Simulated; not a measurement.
A structure of Bi2(Te,Se)3 alloy cell Bi4Se3Te3 (tetradymite start) off equilibrium:

```
CELL_PARAMETERS angstrom
      8.61000     0.00000     0.00000
     -4.30500     7.45648     0.00000
      0.00000    -2.48549     9.91667
ATOMIC_POSITIONS crystal
  Bi 0.20000 0.40000 0.20000
  Bi 0.20000 0.90000 0.20000
  Bi 0.70000 0.40000 0.20000
  Bi 0.70000 0.90000 0.20000
  Bi 0.30000 0.60000 0.80000
  Bi 0.30000 0.10000 0.80000
  Bi 0.80000 0.60000 0.80000
  Bi 0.80000 0.10000 0.80000
  Te 0.00000 0.00000 0.00000
  Se 0.00000 0.50000 0.00000
  Se 0.50000 0.00000 0.00000
  Te 0.50000 0.50000 0.00000
  Se 0.10550 0.21100 0.63300
  Se 0.10550 0.71100 0.63300
  Se 0.60550 0.21100 0.63300
  Te 0.60550 0.71100 0.63300
  Se 0.39450 0.78900 0.36700
  Te 0.39450 0.28900 0.36700
  Te 0.89450 0.78900 0.36700
  Te 0.89450 0.28900 0.36700
```

Method: PBE+D3(BJ) (plane waves to 420 eV, PAW). No spin–orbit coupling. Its k-point mesh 3×3×3, Fermi–Dirac width 0.01 eV.

Question: What forces act on the atoms (eV/Å, in the order given), and what is the pressure?

Answer: 
| atom | Fx | Fy | Fz |
|---|---|---|---|
| Bi1 | -0.366 | 0.792 | -0.048 |
| Bi2 | 0.806 | -0.540 | -0.340 |
| Bi3 | 0.364 | -0.135 | -0.730 |
| Bi4 | -0.805 | -0.114 | 0.024 |
| Bi5 | -0.812 | -0.129 | 0.050 |
| Bi6 | 0.363 | -0.133 | -0.706 |
| Bi7 | 0.813 | -0.543 | -0.301 |
| Bi8 | -0.362 | 0.803 | -0.022 |
| Te9 | 0.014 | 0.009 | -0.056 |
| Se10 | 0.009 | 0.004 | -0.041 |
| Se11 | -0.008 | -0.004 | -0.306 |
| Te12 | -0.015 | -0.009 | -0.321 |
| Se13 | 0.026 | -0.026 | 0.699 |
| Se14 | -0.001 | 0.049 | 0.603 |
| Se15 | -0.024 | -0.032 | 0.606 |
| Te16 | -0.056 | 0.049 | -0.542 |
| Se17 | 0.000 | 0.011 | -0.577 |
| Te18 | -0.022 | -0.087 | 0.627 |
| Te19 | 0.057 | 0.065 | 0.624 |
| Te20 | 0.020 | -0.029 | 0.758 |

Pressure: -0.97 GPa.
